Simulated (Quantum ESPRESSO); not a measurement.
## Input and output of a self-consistent single point for VCrB4 (P6/mmm, 6 atoms in the cell) (Quantum ESPRESSO)

Computed with LDA (PZ), GBRV 1.5 ultrasoft (LDA) pseudopotentials (plane waves; Quantum ESPRESSO).

This input was run:

```fortran
&control
    calculation = 'scf',
    prefix = 'vcrb4',
    outdir = './tmp',
    pseudo_dir = './',
    tprnfor = .true.,
    tstress = .true.,
/
&system
    ibrav = 4,
    A = 2.996699811,
    C = 5.934900000,
    nat = 6,
    ntyp = 3,
    ecutwfc = 50,
    ecutrho = 400,
    occupations = 'smearing',
    smearing = 'gaussian',
    degauss = 0.019992,
/
&electrons
    conv_thr = 1.0d-10,
/
ATOMIC_SPECIES
V     50.9415  v_lda_v1.4.uspp.F.UPF
Cr    51.9961  cr_lda_v1.5.uspp.F.UPF
B     10.8100  b_lda_v1.4.uspp.F.UPF
ATOMIC_POSITIONS crystal
V     0.000000000    0.000000000    0.500000000
Cr    0.000000000    0.000000000    0.000000000
B     0.333333333    0.666666667    0.753160000
B     0.666666667    0.333333333    0.246840000
B     0.666666667    0.333333333    0.753160000
B     0.333333333    0.666666667    0.246840000
K_POINTS automatic
17 17 8  0 0 0
```

Output, abridged:

```
     G-vector sticks info
     --------------------
     sticks:   dense  smooth     PW     G-vecs:    dense   smooth      PW
     Sum         877     439    139                41963    14865    2529

     bravais-lattice index     =            4
     lattice parameter (alat)  =       5.6629  a.u.
     unit-cell volume          =     311.4778 (a.u.)^3
     number of atoms/cell      =            6
     number of atomic types    =            3
     number of electrons       =        39.00
     number of Kohn-Sham states=           24
     kinetic-energy cutoff     =      50.0000  Ry
     charge density cutoff     =     400.0000  Ry
     scf convergence threshold =      1.0E-10
     mixing beta               =       0.7000
     number of iterations used =            8  plain     mixing
     Exchange-correlation=  SLA  PZ   NOGX NOGC
                           (   1   1   0   0   0   0   0)

     crystal axes: (cart. coord. in units of alat)
               a(1) = (   1.000000   0.000000   0.000000 )
               a(2) = (  -0.500000   0.866025   0.000000 )
               a(3) = (   0.000000   0.000000   1.980479 )

     reciprocal axes: (cart. coord. in units 2 pi/alat)
               b(1) = (  1.000000  0.577350 -0.000000 )
               b(2) = (  0.000000  1.154701  0.000000 )
               b(3) = (  0.000000 -0.000000  0.504928 )

     ./v_lda_v1.4.uspp.F.UPF
     Pseudo is Ultrasoft + core correction, Zval = 13.0
     Using radial grid of  853 points,  6 beta functions with:
     Q(r) pseudized with  8 coefficients,  rinner =    1.100   1.100   1.100
                                                       1.100   1.100

     ./cr_lda_v1.5.uspp.F.UPF
     Pseudo is Ultrasoft + core correction, Zval = 14.0
     Using radial grid of  857 points,  6 beta functions with:
     Q(r) pseudized with  8 coefficients,  rinner =    0.950   0.950   0.950
                                                       0.950   0.950

     ./b_lda_v1.4.uspp.F.UPF
     Pseudo is Ultrasoft + core correction, Zval =  3.0
     Using radial grid of  781 points,  4 beta functions with:
     Q(r) pseudized with  8 coefficients,  rinner =    1.100   1.100   1.100

     atomic species   valence    mass     pseudopotential
     V                13.00    50.94150     V ( 1.00)
     Cr               14.00    51.99610     Cr( 1.00)
     B                 3.00    10.81000     B ( 1.00)

     24 Sym. Ops., with inversion, found

   Cartesian axes

     site n.     atom                  positions (alat units)
         1        V      tau(   1) = (   0.0000000   0.0000000   0.9902393  )
         2        Cr     tau(   2) = (   0.0000000   0.0000000   0.0000000  )
         3        B      tau(   3) = (  -0.0000000   0.5773503   1.4916173  )
         4        B      tau(   4) = (   0.5000000   0.2886751   0.4888614  )
         5        B      tau(   5) = (   0.5000000   0.2886751   1.4916173  )
         6        B      tau(   6) = (  -0.0000000   0.5773503   0.4888614  )

     number of k points=   165  Gaussian smearing, width (Ry)=  0.0200

     Number of k-points >= 100: set verbosity='high' to print them.

     Dense  grid:    41963 G-vectors     FFT dimensions: (  40,  40,  72)

     Smooth grid:    14865 G-vectors     FFT dimensions: (  25,  25,  54)

     Initial potential from superposition of free atoms

     starting charge      37.9980, renormalised to      39.0000

     negative rho (up, down):  1.033E-03 0.000E+00

     Self-consistent Calculation

     iteration #  1     ecut=    50.00 Ry     beta= 0.70
     Davidson diagonalization with overlap
     ethr =  1.00E-02,  avg # of iterations =  2.1

     negative rho (up, down):  2.456E-03 0.000E+00

     total energy              =    -340.18772199 Ry
     estimated scf accuracy    <       8.56627421 Ry

     iteration #  2     ecut=    50.00 Ry     beta= 0.70
     Davidson diagonalization with overlap
     ethr =  1.00E-02,  avg # of iterations =  6.1

     negative rho (up, down):  7.489E-04 0.000E+00

     total energy              =    -337.82014752 Ry
     estimated scf accuracy    <     141.40530934 Ry

     iteration #  3     ecut=    50.00 Ry     beta= 0.70
     Davidson diagonalization with overlap
     ethr =  1.00E-02,  avg # of iterations =  5.6

     negative rho (up, down):  8.031E-04 0.000E+00

     total energy              =    -346.34445492 Ry
     estimated scf accuracy    <       3.09746359 Ry

   [... 17 blocks of this kind left out ...]

     iteration # 21     ecut=    50.00 Ry     beta= 0.70
     Davidson diagonalization with overlap
     ethr =  1.34E-11,  avg # of iterations =  1.6

     negative rho (up, down):  1.110E-03 0.000E+00

     total energy              =    -346.36391220 Ry
     estimated scf accuracy    <          7.0E-09 Ry

     iteration # 22     ecut=    50.00 Ry     beta= 0.70
     Davidson diagonalization with overlap
     ethr =  1.34E-11,  avg # of iterations =  2.7

     negative rho (up, down):  1.110E-03 0.000E+00

     End of self-consistent calculation

     Number of k-points >= 100: set verbosity='high' to print the bands.

     the Fermi energy is    16.8807 ev

!    total energy              =    -346.36391220 Ry
     estimated scf accuracy    <          4.8E-11 Ry
     smearing contrib. (-TS)   =      -0.00892551 Ry
     internal energy E=F+TS    =    -346.35498670 Ry

     The total energy is F=E-TS. E is the sum of the following terms:
     one-electron contribution =    -113.40228360 Ry
     hartree contribution      =      78.84864435 Ry
     xc contribution           =     -53.89493962 Ry
     ewald contribution        =    -257.90640783 Ry

     convergence has been achieved in  22 iterations

     negative rho (up, down):  1.110E-03 0.000E+00

     Forces acting on atoms (cartesian axes, Ry/au):

     atom    1 type  1   force =     0.00000000    0.00000000    0.00000000
     atom    2 type  2   force =     0.00000000    0.00000000   -0.00000000
     atom    3 type  3   force =    -0.00000000   -0.00000000   -0.00046522
     atom    4 type  3   force =     0.00000000    0.00000000    0.00046522
     atom    5 type  3   force =     0.00000000    0.00000000   -0.00046522
     atom    6 type  3   force =    -0.00000000   -0.00000000    0.00046522

     Total force =     0.000930     Total SCF correction =     0.000007

     negative rho (up, down):  1.110E-03 0.000E+00
          total   stress  (Ry/bohr**3)                   (kbar)     P=     -136.22
  -0.00093236   0.00000000  -0.00000000         -137.15        0.00       -0.00
   0.00000000  -0.00093236   0.00000000            0.00     -137.15        0.00
   0.00000000   0.00000000  -0.00091333            0.00        0.00     -134.36

   JOB DONE.
```

The run converged in 22 iterations.

The starting cell comes from a database of computed structures (which also holds hypothetical and non-ambient phases and stackings), without a prior relaxation at this level. Spin polarisation is off. With a pressure of about -14 GPa the cell is away from its equilibrium volume at this level.

Cost on one core of a shared machine: roughly 4 min.
